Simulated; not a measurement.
Base system: AlAs in the zinc blende structure (space group F-43m, No. 216; a = 5.7281 Å). Axes: x, y, z lie along the cube axes.

All numbers come from PBE, spin-orbit coupling left out, earlier PAW set.

It is then changed as follows: a pure shear with ε_xy = ε_yx = -0.0181; the atoms relax in the strained cell.

Task: Predict the stress tensor and what it implies for the stiffness.

Result: Stress of the strained cell less that of the base (GPa, compression positive):
```
   0.04    1.86    0.00
   1.86    0.04    0.00
   0.00    0.00   -0.02
```

Then −Δσ/γ with γ = 2ε = -0.0362 gives secant stiffness values (nonlinear terms included at this strain): C66 ≈ 51 GPa.

As a check, the harmonic strain energy −½ V₀ Δσ:ε is 4.9 meV/atom; the computed energy rise is 4.9 meV/atom.

No phonon test of stability was made.
